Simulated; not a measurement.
Data:

```yaml
crystal:
  lattice:
    - [4.90327, 0.00000, 0.00000]
    - [0.00000, 4.90327, 0.00000]
    - [0.00000, 0.00000, 3.00180]
  atoms:
    - { symbol: Ti, position: [0.79704, 0.20296, 0.50000] }
    - { symbol: Ti, position: [0.20296, 0.79704, 0.50000] }
    - { symbol: Ti, position: [0.29704, 0.29704, 0.00000] }
    - { symbol: Ti, position: [0.70296, 0.70296, 0.00000] }
    - { symbol: N, position: [0.50000, 0.50000, 0.50000] }
    - { symbol: N, position: [0.00000, 0.00000, 0.00000] }
```

These are PBEsol, DFPT electron-phonon coupling, linearised Boltzmann equation (plane waves, PAW, scalar-relativistic) values and carry that method's errors. Cell: relaxed with this functional, without spin-orbit coupling.

Task: Estimate the phonon-limited resistivity at 300 K, by direction if it differs.

Result: 32 (x), 32 (y), 12.1 (z) μΩ·cm.

Task: And the electrons' mean free path at that temperature?

Result: 6.3 (x), 6.3 (y), 6.5 (z) nm, weighted by the current that each state carries. Wires not much wider than this gain resistivity from their walls.

A metal at this level (no band gap). Only scattering by harmonic phonons is included (no impurities, grain boundaries, electron-electron scattering or thermal expansion). Spin-orbit coupling is left out. Halving the electron mesh (20x20x28) moves the resistivity by up to 8 % at 300 K, the mean free path by up to 6 %. Smearing 0.20 eV; phonons on a 3x3x5 q mesh, which this run doesn't test.

Formula and space group known from diffraction (Crystallography Open Database), not checked to be the room-temperature form: Ti2N (P4_2/mnm).
